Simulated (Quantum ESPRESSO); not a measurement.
# Relaxation of the atoms of B₄C (R-3m, 15 atoms in the cell) at several settings

```xyz
15
Lattice="2.8168 1.6263 4.0258 -2.8168 1.6263 4.0258 0.0000 -3.2525 4.0258" Properties=species:S:1:pos:R:3 pbc="T T T"
B     -1.4022    -0.8096     7.7356
B      1.4022     0.8096     4.3418
B      1.4022    -0.8096     7.7356
B     -1.4022     0.8096     4.3418
B      0.0000     1.6192     7.7356
B      0.0000    -1.6192     4.3418
B     -0.9125    -0.5268    10.7016
B      0.9125     0.5268     1.3759
B      0.9125    -0.5268    10.7016
B     -0.9125     0.5268     1.3759
B      0.0000     1.0537    10.7016
B      0.0000    -1.0537     1.3759
C      0.0000     0.0000     7.3656
C      0.0000     0.0000     4.7119
C      0.0000     0.0000     6.0387
```

Base: LDA (PZ), GBRV 1.5 ultrasoft (LDA) pseudopotentials (Quantum ESPRESSO). Its settings: ecutwfc = 40 Ry; ecutrho = 200 Ry; occupations = fixed; potentials = {B: b_lda_v1.4.uspp.F.UPF, C: c_lda_v1.2.uspp.F.UPF}; K_POINTS = automatic 5 5 5 0 0 0; nbnd = 32; conv_thr = 1e-08 Ry; mixing_beta = 0.7. Starting volume 7.38 Å³ per atom.

Each line gives the change from the base single point and the result:

- atoms moved at random; calculation: scf → relax; tprnfor: true → default; tstress: true → default; ion_dynamics: default → bfgs: largest force (vector length) 0.019 eV/Å; relaxation steps 8; free energy against the base single point -0.2 meV/atom.
- atoms moved at random; calculation: scf → relax; tprnfor: true → default; tstress: true → default; ion_dynamics: default → damp: largest force (vector length) 0.022 eV/Å; free energy against the base single point -0.2 meV/atom.

The cell is an idealised ordering of boron carbide, with B₁₂ icosahedra and C–C–C chains; the more stable arrangement has B₁₁C icosahedra and C–B–C chains. It comes from a database of computed structures, without a prior relaxation at this level, and was held fixed while the atoms relaxed.
